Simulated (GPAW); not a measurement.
# Several settings converged on ZnTe (R3m, 2 atoms in the cell)

```xyz
2
Lattice="0.0000 3.0408 3.0408 3.0408 0.0000 3.0408 3.0408 3.0408 0.0000" Properties=species:S:1:pos:R:3 pbc="T T T"
Zn     0.0289     0.0289     0.0289
Te     1.5204     1.5204     1.5204
```

Base method: PBE, GPAW PAW datasets PBE (gpaw-data 1.0.1) (plane waves; GPAW 25.7.0).

Base settings: mode = pw; ecut = 800 eV; xc = PBE; kpts = 3 3 3; mesh shift (steps) = 0 0 0; occupations.name = fermi-dirac; occupations.width = 0.05 eV; nbands = -8; convergence.density = 1e-05 e/electron; convergence.bands = -6.

The count of work is k-points × plane waves × bands × iterations; it is no time. Core times come from one kind of shared machine, to one figure; runs under 30 s give none.

**Shifted k-point meshes**

In this ladder: kpts_shift = 0.5 0.5 0.5.

Only quantities that move along the ladder and can be compared are tabulated.

| kpts | free energy less the last step's (meV/atom) | pressure (GPa) | largest difference of a force vector from the last step's (eV/Å) | count of work / last | core time / last (rough) |
|---|---|---|---|---|---|
| 2 2 2 | 29.51 | 2.49 | 0.518 | 0.0080 | – |
| 3 3 3 | 0.89 | 2.16 | 0.118 | 0.019 | – |
| 4 4 4 | -0.34 | 2.13 | 0.033 | 0.034 | – |
| 6 6 6 | -0.06 | 2.12 | 0.003 | 0.11 | 0.1 |
| 8 8 8 | -0.01 | 2.12 | 0.000 | 0.26 | 0.4 |
| 10 10 10 | 0.00 | 2.13 | 0.000 | 0.44 | 0.8 |
| 12 12 12 | 0.00 | 2.13 | 0.001 | 0.65 | 0.9 |
| 13 13 13 | 0.00 | 2.12 | 0.000 | 1.0 | 1 |

Coarsest kpts that holds the forces within 0.01 eV/Å of the last step, with all finer ones: 6 6 6, at 0.11 of the last step's count of work and about 0.1 of the last step's time; the step before is off by 0.033 eV/Å.

Coarsest kpts that holds the pressure within 0.05 GPa of the last step, with all finer ones: 3 3 3, at 0.019 of the last step's count of work; the step before is off by 0.37 GPa.

Coarsest kpts that holds the free energy within 5 meV/atom of the last step, with all finer ones: 3 3 3, at 0.019 of the last step's count of work; the step before is off by 30 meV/atom.

**The width of Fermi-Dirac smearing**

The mesh stays at the base's, so the ladder's end is converged at best in this setting alone.

Only quantities that move along the ladder and can be compared are tabulated; the gap is left out on so coarse a mesh.

| occupations.width | free energy less the last step's (meV/atom) | pressure (GPa) | largest difference of a force vector from the last step's (eV/Å) |
|---|---|---|---|
| 1 eV | -474.35 | 6.09 | 0.041 |
| 0.5 eV | -57.11 | 4.15 | 0.018 |
| 0.2 eV | -1.29 | 3.52 | 0.002 |
| 0.1 eV | -0.02 | 3.46 | 0.000 |
| 0.02 eV | 0.00 | 3.45 | 0.000 |

Widest occupations.width that holds the pressure within 0.05 GPa of the last step, with all finer ones: 0.1 eV; the step before is off by 0.07 GPa.

Widest occupations.width that holds the free energy within 2 meV/atom of the last step, with all finer ones: 0.2 eV; the step before is off by 57 meV/atom.

Widest occupations.width that holds the forces within 0.02 eV/Å of the last step, with all finer ones: 0.5 eV; the step before is off by 0.041 eV/Å.

**The setting conv density**

Moved along: convergence.energy, convergence.eigenstates.

The mesh stays at the base's, so the ladder's end is converged at best in this setting alone.

Only quantities that move along the ladder and can be compared are tabulated; the gap is left out on so coarse a mesh.

```csv
convergence.density,free energy less the last step's (meV/atom),pressure (GPa),largest difference of a force vector from the last step's (eV/Å)
0.01 e/electron,-10.38,5.40,0.031
0.001 e/electron,0.00,3.47,0.002
0.0001 e/electron,0.00,3.44,0.002
1e-05 e/electron,0.00,3.46,0.000
1e-06 e/electron,0.00,3.45,0.000
1e-07 e/electron,0.00,3.45,0.000
```

Coarsest convergence.density that holds the pressure within 0.05 GPa of the last step, with all finer ones: 0.001 e/electron; the step before is off by 2.0 GPa.

Coarsest convergence.density that holds the forces within 0.01 eV/Å of the last step, with all finer ones: 0.001 e/electron; the step before is off by 0.031 eV/Å.

Coarsest convergence.density that holds the free energy within 5 meV/atom of the last step, with all finer ones: 0.001 e/electron; the step before is off by 10 meV/atom.

On the base run: the starting cell has typed, rounded lattice constants, without a prior relaxation at this level. Its lattice was rescaled by up to half a per cent. One atom was moved a little off its site on purpose. In the base run, with a pressure of about 3 GPa the cell is away from its equilibrium volume at this level.
